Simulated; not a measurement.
This concerns the formation energy of ZrO2 (P4₂/nmc) from the elements. Reaction: Zr (hcp) + O2 (gas) → ZrO2 (P4₂/nmc). A negative value means that the right-hand side lies lower. The value is per atom of the solid.

ZrO2 (P4₂/nmc), 6 atoms in the cell, k-point mesh 10×10×8 on the run's own vectors.
```
CELL_PARAMETERS angstrom
      3.62100     0.00000     0.00000
      0.00000     3.62100     0.00000
      0.00000     0.00000     5.28246
ATOMIC_POSITIONS crystal
  Zr 0.00000 0.00000 0.00000
  Zr 0.50000 0.50000 0.50000
  O  0.00000 0.50000 0.30719
  O  0.00000 0.50000 0.80719
  O  0.50000 0.00000 0.19281
  O  0.50000 0.00000 0.69281
```

Zr (hcp, P6₃/mmc), 2 atoms in the cell, k-point mesh 24×24×12 on the run's own vectors. Conventional cell: a = b = 3.2306 Å, c = 5.1778 Å, α = β = 90.00°, γ = 120.00°.

An isolated O2 molecule (triplet) in a box of 11 × 11 × 13 Å.

Computed with an electronic-structure code (plane waves, PAW), the program's default PAW set, cutoff 420 eV, 500 eV for r2SCAN. The structures are at rest with PBE; other levels are single points on them. HSE06 runs on coarser k-point meshes, mended by the PBE difference between the two meshes. Some cells are metallic or hold partly filled levels, where a hybrid on a coarse mesh is less sure. Neutral cells; Fermi-Dirac smearing of at most 0.10 eV in the solids, energies taken to zero width. The lattices are those relaxed with PBE, so at other levels the solids can be strained, which adds to the spread. A dispersion term (D3(BJ), or D4 for r2SCAN) was computed beside these levels and is taken off wherever the name lacks it. Nuclei at rest; no vibrational terms. The structures are the rest points that the relaxations reached, not proven lowest.

Problem. What is the computed value (r2SCAN)?

Solution. -3.72 eV/atom, for Zr (hcp) + O2 (gas) → ZrO2 (P4₂/nmc).

Problem. List the value at the remaining levels and say how far they part.

Solution. 
| Functional | value (eV/atom) | less r2SCAN |
|---|---|---|
| HSE06 | -3.57 | 0.15 |

The levels span 0.15 eV/atom, from r2SCAN (-3.72) to HSE06 (-3.57).

The program is a first-principles code.
